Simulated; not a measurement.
## Response to strain in CdS

Consider CdS in the zinc blende structure (space group F-43m, No. 216; a = 5.927 Å). Axes: x, y, z lie along the cube axes.

Strains are applied to the cell and any free atomic positions relax; under biaxial strain the out-of-plane vector relaxes too; under stress the whole cell relaxes.

The values are results of an electronic-structure code, PBE, PAW, cutoff 420 eV, without spin-orbit coupling, earlier PAW set, not measurements.

Candidates:
(a) tensor shear ε_yz = −3.81 %
(b) uniaxial stress, 2 GPa tension along z
(c) biaxial strain +1.06 %, plane normal [001], relaxed out of plane
(d) biaxial strain −0.83 %, plane normal [001], relaxed out of plane
(e) uniaxial stress, 1 GPa compression along x

Before the change:

* **Band gap**: 1.04 eV

Order them by band gap, highest first.

(d) biaxial strain −0.83 %, plane normal [001], relaxed out of plane (1.03 eV), (c) biaxial strain +1.06 %, plane normal [001], relaxed out of plane (0.98 eV), (e) uniaxial stress, 1 GPa compression along x (0.95 eV), (b) uniaxial stress, 2 GPa tension along z (0.91 eV), (a) tensor shear ε_yz = −3.81 % (0.85 eV)

Beyond what the load breaks, stability against distortions was not tested.
